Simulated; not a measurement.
```xyz
28
Lattice="3.0078 0.0000 0.0000 0.0000 3.0078 0.0000 0.0000 0.0000 30.2136" Properties=species:S:1:pos:R:3 pbc="T T T"
Mg     0.0000     0.0000     0.0073
O      1.5039     1.5039     0.0324
Mg     1.5039     1.5039     2.1556
O      0.0000     0.0000     2.1513
Mg     0.0000     0.0000     4.2802
O      1.5039     1.5039     4.2813
Mg     1.5039     1.5039     6.4080
O      0.0000     0.0000     6.4077
Mg     0.0000     0.0000     8.5349
O      1.5039     1.5039     8.5349
Mg     1.5039     1.5039    10.6618
O      0.0000     0.0000    10.6621
Mg     0.0000     0.0000    12.7897
O      1.5039     1.5039    12.7885
Mg     1.5039     1.5039    14.9142
O      0.0000     0.0000    14.9185
Mg     0.0000     0.0000    17.0626
O      1.5039     1.5039    17.0374
Zn     1.5039     1.5039    19.2235
O      0.0000     0.0000    19.2076
Zn     0.0000     0.0000    21.4229
O      1.5039     1.5039    21.4253
Zn     1.5039     1.5039    23.6417
O      0.0000     0.0000    23.6417
Zn     0.0000     0.0000    25.8606
O      1.5039     1.5039    25.8581
Zn     1.5039     1.5039    28.0599
O      0.0000     0.0000    28.0758
```

Values marked by level come from PBE (plane waves to 420 eV, PAW); HSE06 (plane waves to 420 eV, PAW). Geometries and values that name no level are of the first. Scalar-relativistic, without spin–orbit coupling; PBE gaps are too small against experiment. Its k-point mesh 8×8×1, Fermi–Dirac width 0.01 eV. HSE06 ran on meshes of its own (7×7×5); its edges and gaps are taken over the mesh and over extra points off it, mostly where PBE has its edges.

This cell holds two materials in layers. Name them, and give its gap and band alignment.

A (001) superlattice of 9 layers of MgO and 5 of ZnO (both in the rock salt type), in-plane lattice that of MgO; the cell holds Mg9O14Zn5 (ZnO held in this type, which need not be the stable form). Offsets are the edge of ZnO less that of MgO.
- strain of bulk ZnO held on this lattice, in plane and along the normal = -1.76 %, then +2.43 %
- PBE gap of the superlattice over the mesh and listed points off it = 1.37 eV
- valence offset, ZnO less MgO (PBE) = +0.81 eV
- valence offset, ZnO less MgO (HSE06 edges on the PBE line-up) = +0.75 eV
